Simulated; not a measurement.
## Solutes and vacancies in hcp Ru

Formation energies count from pure Ru and from beta tin; fcc Ag; fcc Au; fcc Pd; fcc Pt; hcp Hf; hcp Os; tetragonal indium. The vacancy alone costs 2.78 eV. A pair binds by E_b = E_f(vacancy) + E_f(solute) − E_f(pair), positive where they attract.

Method: PBE, PAW (plane waves to 420 eV). Neutral supercells at the host's relaxed lattice constants (Ru 48 sites, 4×4×4 shifted k-points), energies extrapolated to zero smearing, cell size and k-points not converged, no vibrational terms, no spin–orbit coupling. For hcp Ru the perfect cell wasn't shown at rest on the coarser mesh used for relaxing, though symmetry fixes its atoms; the effect on the energies wasn't measured. The defect cells aren't spin-polarised.

| solute | E_f, solute on a site (eV) | moment (μB) | vacancy | E_f, pair (eV) |
|---|---|---|---|---|
| Pd | 0.52 | not spin-polarised | 2.66 Å away | 3.04 |
| Ag | 1.86 | not spin-polarised | 2.72 Å away | 4.19 |
| In | 1.24 | not spin-polarised | 2.72 Å away | 3.36 |
| Sn | 0.81 | not spin-polarised | 2.66 Å away | 2.89 |
| Hf | -0.40 | not spin-polarised | 2.72 Å away | 1.93 |
| Os | -0.04 | not spin-polarised | 2.66 Å away | 2.75 |
| Pt | -0.06 | not spin-polarised | 2.66 Å away | 2.48 |
| Au | 1.22 | not spin-polarised | 2.66 Å away | 3.53 |

### Question
Work out the binding energies. Which solutes hold a vacancy, and which push it away?

### Answer
Pd 2.78 + (0.52) − 3.04 = 0.26; Ag 2.78 + (1.86) − 4.19 = 0.45; In 2.78 + (1.24) − 3.36 = 0.66; Sn 2.78 + (0.81) − 2.89 = 0.70; Hf 2.78 + (-0.40) − 1.93 = 0.45; Os 2.78 + (-0.04) − 2.75 = -0.01; Pt 2.78 + (-0.06) − 2.48 = 0.24; Au 2.78 + (1.22) − 3.53 = 0.47 (eV). Bound by over 0.05 eV: Sn, In, Au, Hf, Ag, Pd, Pt; repelled by over 0.05 eV: none.

### Question
Take all 12 neighbouring sites as alike. By what factor does 1 at.% of Sn raise the equilibrium number of vacancies at 473 K?

### Answer
Sites away from solutes keep their share, 1 − 12c, and the 12c sites beside one gain exp(E_b/kT): 1 − 0.12 + 0.12 × exp(0.70/0.0408) = 3.4 × 10^6.
